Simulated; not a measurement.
Strongest site found for several adsorbates on wurtzite ZnO (10-10) (O + Zn on top).

Host crystal: wurtzite ZnO, with a band gap (PBE, scalar-relativistic without spin-orbit coupling).

Computed with PBE (plane waves to 420 eV, PAW).

Counted are starts at which the adsorbate stayed whole and on top. Thin slabs; no dispersion, zero-point or thermal terms; negative values mean more stable than the clean slab and the listed reference. A positive value against the bulk metal doesn't mean that a free atom wouldn't bind.

```tsv
adsorbate, area an adsorbate	reference	bonded to	E_ads (eV)	shortest bond to the host (Å)
Cu, 35 Å²	an atom of fcc Cu	O + 3 Zn	[?]	1.89
OH, 17 Å²	H2O(g) − ½ H2(g)	Zn	1.55	1.90
Ag, 35 Å²	an atom of fcc Ag	O + Zn	[?]	2.24
Au, 35 Å²	an atom of fcc Au	O + Zn	[?]	2.23
```

**Question.** Some entries are withheld; supply them.

**Answer.** 
- Cu, 35 Å², E_ads (eV): 1.82
- Ag, 35 Å², E_ads (eV): 1.56
- Au, 35 Å², E_ads (eV): 1.76
